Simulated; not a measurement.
**A computed series for GaN: response to strain and stress**

Take GaN in the wurtzite structure (space group P6_3mc, No. 186) as the base.

```
CELL_PARAMETERS angstrom
      3.21838     0.00000     0.00000
     -1.60919     2.78720     0.00000
      0.00000     0.00000     5.24320
ATOMIC_POSITIONS crystal
  Ga 0.66667 0.33333 0.00096
  Ga 0.33333 0.66667 0.50096
  N  0.66667 0.33333 0.62424
  N  0.33333 0.66667 0.12424
```

Cartesian axes are those of the cell as printed.

Strains are applied to the cell and any free atomic positions relax; under biaxial strain the out-of-plane vector relaxes too; under stress the whole cell relaxes.

Level of theory: PBE (plane waves to 420 eV, PAW, no SOC).

Candidates:
(a) uniaxial stress, 5 GPa tension along x
(b) uniaxial strain ε_yy = +3.54 %
(c) biaxial strain +4.69 %, plane normal [001], relaxed out of plane

Base values:

| Property | Value |
|---|---|
| Band gap | 1.71 eV |

Question: Order them by band gap, lowest first.

Answer: (c) biaxial strain +4.69 %, plane normal [001], relaxed out of plane (1.11 eV), (b) uniaxial strain ε_yy = +3.54 % (1.42 eV), (a) uniaxial stress, 5 GPa tension along x (1.61 eV)

Semilocal Kohn–Sham gaps tend to fall short of experiment. Stability under load was not tested beyond the relaxation.

The program is a quantum-chemistry and plane-wave code.
